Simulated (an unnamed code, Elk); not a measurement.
An unnamed-code input for a self-consistent single point of Tc (P-1, 2 atoms in the cell) (DFT, PBE with spin-orbit coupling, plane waves, default PAW files):

Unnamed-code input:
```yaml
crystal:
  lattice:
    - [2.73658000, 0.00000000, 0.00000000]
    - [-1.36829000, 2.36994800, 0.00000000]
    - [0.00000000, 0.00000000, 4.39490000]
  atoms:
    - { symbol: Tc, position: [0.33168200, 0.66548900, 0.25248700] }
    - { symbol: Tc, position: [0.66831800, 0.33451100, 0.74751300] }
basis:
  ecutwfc: 500.0
kpoints:
  mp_grid: { grid: [10, 10, 6] }
hamiltonian:
  xc: pbe
  pseudopotentials: { kind: paw }
magnetization:
  noncollinear: true
  spin_orbit: true
scf:
  occupations: { method: fermi_dirac, width: 0.1 }
output:
  forces: true
  eigenvalues: true
  stress: true
```

Give the Elk input for the same structure, mesh, smearing and functional.

This is the input that was run; spellings and numerical settings could be chosen otherwise.

```
tasks
  0

xctype
  20

spinorb
  .true.

tforce
  .true.

rgkmax
  8.0

gmaxvr
  18.0

lmaxapw
  10

lmaxo
  8

nxlo
  2

lorbcnd
  .true.

lradstp
  2

nrmtscf
  2.0

rmtscf
  0.92

lmaxi
  4

nempty
  10

swidth
  0.00367493

maxscl
  100

avec
    5.1713869369   -0.0000000508    0.0000000000
   -2.5856934245    4.4785524855    0.0000000000
    0.0000000000    0.0000000000    8.3051573451

atoms
  1
  'Tc.in'
  2
  0.3316820000  0.6654890000  0.2524870000    0.0 0.0 0.0
  0.6683180000  0.3345110000  0.7475130000    0.0 0.0 0.0

ngridk
  10 10 6
```

Basis settings and potentials, where a program has them, do not carry over. This input uses DFT, PBE, spin-orbit coupling in second variation, all-electron FP-LAPW, Elk's shipped species files, APW+lo basis with extra local orbitals.

The starting cell comes from a database of computed structures (which also holds hypothetical and non-ambient phases and stackings), without a prior relaxation at this level. Its atoms were displaced at random from the sites of space group no. 194.
